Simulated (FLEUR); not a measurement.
Input and output of a self-consistent single point for the (001) slab of BiTeBr (cut from a parent of space group no. 156; 3 atoms in the cell) (FLEUR).

Method: PBE, all-electron FLAPW (FLEUR), scalar-relativistic valence run with FLEUR.

```
BiBrTe
1.0
    4.33592     0.00000     0.00000
   -2.16796     3.75502     0.00000
    0.00000     0.00000    19.59460
Bi Te Br
1 1 1
Direct
  0.00000   0.00000   0.50321
  0.33333   0.66667   0.59172
  0.66667   0.33333   0.40828
```

Reference input (self-consistent single point, DFT, PBE, all-electron FLAPW (FLEUR), scalar-relativistic valence): Kmax = 3.8 1/bohr; GmaxXC = 11.4 1/bohr; xcFunctional = pbe; jspins = 1; l_soc = F; mode = gauss; fermiSmearingEnergy = 0.00734986 Htr; mesh (inpgen div1-3) = 9 9 1; inpgen gamma flag = false; Gmax = 11.4 1/bohr; numbands = 0; maxIterBroyd = 15. This run's input differs from it in these lines:

```diff
@@ -15,3 +15,3 @@
 &comp jspins=1 /
-&kpt div1=9 div2=9 div3=1 /
+&kpt div1=4 div2=4 div3=1 gamma=t /
 &end /
```

Output, abridged:

```
 Iteration:     1   Distance:       3.01789738 me/bohr^3
 Iteration:     2   Distance:       2.75665486 me/bohr^3
 Iteration:     3   Distance:       1.37903746 me/bohr^3
 Iteration:     4   Distance:       0.93179422 me/bohr^3
 Iteration:     5   Distance:       0.45741995 me/bohr^3
   [... 12 lines left out ...]
 Iteration:    18   Distance:       0.00006696 me/bohr^3
 Iteration:    19   Distance:       0.00002830 me/bohr^3
 Iteration:    20   Distance:       0.00001012 me/bohr^3
 Iteration:    21   Distance:       0.00000823 me/bohr^3
 Reset of history
 Run finished successfully
 Stop message:
   Structural relaxation: new displacements generated

[file out, last iteration]
             iter=     22
[...]
          total density-effective poten   -5.4172500573E+04
          total charge density-energy d   -6.6717494625E+02
 Updated energy parameters for spin:           1
[...]
 fermi energy and band-weighting factors:

[...]
FERMIE:
          first approx. to ef    (T=0)  :  -0.113577 htr   (energy of the highest occ. eigenvalue)
          number of occ. states  (T=0)  :         76
          first approx. to seigv (T=0)  : -28.412708 htr
          sum of weights of occ. states :  19.000000
          sum of semicore charge        :   0.000000 e
          fermi energy=  -0.09099 har   work function=   2.47604 ev
          number of valence electrons=  38.00000
   [... lines left out ...]
          total moment                 =     0.00000
 Direct bandgap for spin            1 :    6.9335654714042572E-002  Htr
 ---->    free energy=                    -30985.1733726696 htr
   [... lines left out ...]
 TOTAL FORCE FOR ATOM TYPE=  1  X=  0.000   Y=  0.000   Z=-18.396
                       FX_TOT= 0.000000 FY_TOT= 0.000000 FZ_TOT=-0.002583
 TOTAL FORCE FOR ATOM TYPE=  2  X=  4.097   Y= -2.365   Z=-15.118
                       FX_TOT= 0.000000 FY_TOT= 0.000000 FZ_TOT= 0.001493
 TOTAL FORCE FOR ATOM TYPE=  3  X= -4.097   Y=  2.365   Z= 15.118
                       FX_TOT= 0.000000 FY_TOT= 0.000000 FZ_TOT= 0.001033
```

The run converged in 21 iterations. FLEUR gives forces in its relaxation mode, with a further iteration, so its stop message speaks of a relaxation. The slab was run as a three-dimensionally periodic cell, so the "work function" in the output is only the Fermi energy with its sign changed, not referred to the vacuum level. Against the reference run the free energy rises by 7.8 meV/atom and the gap on the mesh goes from 1.632 to 1.852 eV.

The starting cell comes from a database of computed structures (which also holds hypothetical and non-ambient phases and stackings), without a prior relaxation at this level. The slab is cut from that crystal, and its faces are unrelaxed. Its lattice was rescaled in the plane by a random factor within 2.5 % of one. Spin-orbit coupling is off. Spin polarisation is off, though cut faces can carry moments; a gap of a slab can lie between surface states. The two faces of this cut differ, and no dipole correction was used. Values depend on the basis (sphere radii, cutoffs, local orbitals), which need not be converged. Another mesh or the band path of this cell gives a smaller gap, so this value is not converged in the mesh. Nor are the forces: the largest is 0.133 eV/Å here and 0.235 eV/Å in the reference run.

Cost on one core of a shared machine: roughly 5 min.
